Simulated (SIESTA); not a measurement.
SIESTA run on ZrO2 (Fm-3m, 3 atoms in the cell): self-consistent single point.

Method: VDW LMKLL, numerical atomic orbitals DZP, PseudoDojo PBE standard norm-conserving potentials (rewritten from UPF to PSML) in SIESTA 5.4.2.

```yaml
crystal:
  lattice:
    - [0.00000, 2.51275, 2.51275]
    - [2.51275, 0.00000, 2.51275]
    - [2.51275, 2.51275, 0.00000]
  atoms:
    - { symbol: Zr, position: [0.00000, 0.00000, 0.00000] }
    - { symbol: O, position: [0.25000, 0.25000, 0.25000] }
    - { symbol: O, position: [0.75000, 0.75000, 0.75000] }
```

Reference input (self-consistent single point, DFT, GGA PBE, numerical atomic orbitals DZP, PseudoDojo PBE standard norm-conserving potentials (rewritten from UPF to PSML)): XC.functional = GGA; XC.authors = PBE; potentials = PseudoDojo PBE standard; PAO.BasisSize = DZP; PAO.EnergyShift = 0.01 Ry; MeshCutoff = 350 Ry; kgrid.MonkhorstPack = 6 6 6; OccupationFunction = FD; ElectronicTemperature = 10 K; MaxSCFIterations = 150; SCF.Mixer.Method = Pulay; SCF.Mixer.Weight = 0.25. This run's input differs from it in these lines:

```diff
@@ -23,4 +23,4 @@
 
-XC.functional                GGA
-XC.authors                   PBE
+XC.functional                VDW
+XC.authors                   LMKLL
 PAO.BasisSize                DZP
```

Log, with long lists cut:

```
        iscf     Eharris(eV)        E_KS(eV)     FreeEng(eV)     dDmax    Ef(eV) dHmax(eV)
   scf:    1    -2271.990147    -2290.397406    -2290.397406  1.860952 -4.345866 10.466773
   scf:    2    -2301.045050    -2296.939706    -2296.939706  0.249138 -6.176788  3.012505
   scf:    3    -2297.646919    -2297.561838    -2297.561838  0.128529 -3.775356  0.555827
   scf:    4    -2297.526507    -2297.564588    -2297.564588  0.035066 -3.891991  0.497046
   scf:    5    -2297.457609    -2297.548600    -2297.548600  0.047755 -4.341053  0.649680
   scf:    6    -2297.591791    -2297.584349    -2297.584349  0.034377 -4.057574  0.048997
   scf:    7    -2297.584567    -2297.584472    -2297.584472  0.001511 -4.071898  0.020928
   scf:    8    -2297.584519    -2297.584509    -2297.584509  0.000954 -4.079872  0.000544
   scf:    9    -2297.584509    -2297.584509    -2297.584509  0.000011 -4.079764  0.000300
SCF Convergence by DM+H criterion
max |DM_out - DM_in|         :     0.0000106938
max |H_out - H_in|      (eV) :     0.0002997996
SCF cycle converged after 9 iterations

Using DM_out to compute the final energy and forces

siesta: E_KS(eV) =            -2297.5845

siesta: E_KS - E_eggbox =     -2297.5845

siesta: Atomic forces (eV/Ang):
     1   -0.000000   -0.000000   -0.000000
     2    0.000532    0.000532    0.000532
     3   -0.000532   -0.000532   -0.000532
   Tot   -0.000000   -0.000000   -0.000000
   Max    0.000532
   Res    0.000434    sqrt( Sum f_i^2 / 3N )
   Max    0.000532    constrained

Stress tensor Voigt[x,y,z,yz,xz,xy] (kbar):     -308.00     -308.00     -308.00        0.36        0.36        0.36
(Free)E + p*V (eV/cell)    -2291.4847
Target enthalpy (eV/cell)    -2297.5845

   [... lines left out ...]
siesta: FreeEng =     -2297.584509
   [... lines left out ...]
siesta:    -0.192238    0.000224    0.000224
siesta:     0.000224   -0.192238    0.000224
siesta:     0.000224    0.000224   -0.192238

siesta: Cell volume =         31.730681 Ang**3

siesta: Pressure (static):
siesta:                Solid            Molecule  Units
siesta:           0.00209374          0.00209420  Ry/Bohr**3
siesta:           0.19223836          0.19228046  eV/Ang**3
siesta:         307.99980308        308.06725402  kBar
```

The run converged in 9 iterations. Against the reference run the pressure goes from 16.16 to 30.80 GPa and the gap on the mesh goes from 3.203 to 3.276 eV. The full log also holds: “xc_check: WARNING: Pseudopotential generated with GGA PBE functional”.

The starting cell comes from a database of computed structures (which also holds hypothetical and non-ambient phases and stackings), without a prior relaxation at this level. Its lattice was rescaled by a random factor within 2.5 % of one. Values carry the incompleteness of an atom-centred basis. With a pressure of about 31 GPa the cell is away from its equilibrium volume at this level.

Cost on one core of a shared machine: roughly 50 s.
